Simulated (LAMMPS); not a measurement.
One boundary with several potentials: a symmetric tilt boundary about [001] in Al (fcc), boundary plane (710) of one grain on (7-10) of the other, Σ25.

Interatomic potentials used:
- EAM-type AlCu.eam.alloy: classical force field (static), pair style eam/alloy, file AlCu.eam.alloy (LAMMPS); Cai and Ye, Phys Rev B, 54, 8398-8410 (1996)
- EAM-type AlFe_mm.eam.fs: classical force field (static), pair style eam/fs, file AlFe_mm.eam.fs (LAMMPS); Mendelev, Srolovitz, Ackland and Han, J Mater Res 20, 208-218 (2005)
- EAM-type Al_jnp.eam: classical force field (static), pair style eam, file Al_jnp.eam (LAMMPS); Jacobsen, Norskov and Puska, Phys Rev B, 35, 7423 (1987)
- EAM-type Al_mm.eam.fs: classical force field (static), pair style eam/fs, file Al_mm.eam.fs (LAMMPS)
- EAM-type NiAlH_jea.eam.alloy: classical force field (static), pair style eam/alloy, file NiAlH_jea.eam.alloy (LAMMPS); Moody and Baskes, Modell Sim Mater Sci Eng, 3, 289-307 (1995)

```tsv
potential	energy	excess volume	lattice constant
EAM-type AlCu.eam.alloy	0.387 J/m²	0.22 Å	4.050 Å
EAM-type AlFe_mm.eam.fs	0.465 J/m²	0.31 Å	4.033 Å
EAM-type Al_jnp.eam	0.532 J/m²	0.18 Å	3.988 Å
EAM-type Al_mm.eam.fs	0.475 J/m²	0.37 Å	4.045 Å
EAM-type NiAlH_jea.eam.alloy	0.238 J/m²	0.51 Å	4.050 Å
```

Caution: the potential EAM-type AlFe_mm.eam.fs is made for dilute Fe in Al.

Caution: the potential EAM-type NiAlH_jea.eam.alloy is made for Ni, Ni3Al and hydrogen in them.
